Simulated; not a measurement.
Effect of biaxial strain −2.00 %, plane normal [111], relaxed out of plane on CsPbCl3

The parent structure is CsPbCl₃ in the cubic perovskite structure (space group Pm-3m, No. 221; a = 5.6188 Å). Axes: x, y, z lie along the cube axes.

One thing is altered: compressive biaxial strain of 2.00 % in the plane normal to [111], as in epitaxy on a mismatched substrate; the out-of-plane cell vector and the atoms relax.

All numbers come from PBEsol, no spin-orbit coupling. Γ-centred 6×6×6 mesh, Fermi–Dirac width 0.05 eV.

```tsv
quantity	base	changed	shift
volume per atom	35.48 Å³	35.05 Å³	-0.43 Å³
space group	Pm-3m (No. 221)	R-3m (No. 166)	–
shortest interatomic distance	2.809 Å	2.799 Å	-0.010 Å
energy relative to the base (free energy F)	0 meV/atom	+2.0 meV/atom	+2.0 meV/atom
pressure (mean of the normal stresses, compression positive)	0.00 GPa	0.30 GPa	+0.30 GPa
band gap	1.83 eV	1.72 eV	-0.11 eV
gap character	–	direct at T	–
hole mass	0.17 mₑ (at R)	0.16 mₑ along k, 0.17 mₑ across (at T)	–
out-of-plane strain	–	+2.86 %	–
ratio −ε⊥/ε∥	–	1.43	–
mean in-plane stress (compression positive)	–	+0.4 GPa	–
```

Final structure (turned so that z lies along the plane normal):

```yaml
crystal:
  lattice:
    - [7.78720, 0.00000, 0.00000]
    - [3.89360, 6.74391, 0.00000]
    - [3.89360, -2.24797, 3.33667]
  atoms:
    - { symbol: Cs, position: [0.00000, 0.00000, 0.00000] }
    - { symbol: Pb, position: [0.00000, 0.50000, 0.50000] }
    - { symbol: Cl, position: [0.50000, 0.00000, 0.00000] }
    - { symbol: Cl, position: [0.00000, 0.50000, 0.00000] }
    - { symbol: Cl, position: [0.50000, 0.50000, 0.00000] }
```

Cost of the whole job for the changed cell (relaxation, final SCF and bands): about 50 core-seconds (a rough figure).

Spin-orbit coupling, missing from the scalar runs, can matter with Pb. Masses are band curvatures over ±0.01 Å⁻¹ around the edge. Along k means along the line from Γ to the band edge. No phonon test of stability was made. Many cubic perovskites are stable only at high temperature; tilts and polar distortions were not tested. This is not the structure that CsPbCl3 has at room temperature and ambient pressure. k-point labels follow each cell's own Brillouin zone.
